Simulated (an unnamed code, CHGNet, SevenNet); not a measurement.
## How the c axis length of 1T (CdI2-type) MgCl2 moves with the method

No measured value is used here.

| level (code) | value (Å) |
|---|---|
| CHGNet-r²SCAN (CHGNet) | ? |
| SevenNet-l3i5 (SevenNet) | 6.695 |
| LDA (unnamed code) | 5.690 |
| PBE (unnamed code) | 6.790 |
| PBEsol (unnamed code) | 6.354 |
| PBE-D3(BJ) (unnamed code) | 5.860 |
| PBE-D4 (unnamed code) | ? |

Problem. Some entries are withheld; supply them.

Solution. 
- CHGNet-r²SCAN (CHGNet), value (Å): 5.974
- PBE-D4 (unnamed code), value (Å): 5.921

LDA, PBE, PBEsol: the cell comes from a level without a dispersion term, which matters for the spacing of layers, chains or molecules. The unnamed code's density-functional and Hartree–Fock values are scalar-relativistic unless marked +SOC, with PAW data made under PBE.

Machine-learned potentials (CHGNet-r²SCAN, SevenNet-l3i5) are trained on DFT data, which may include these solids.
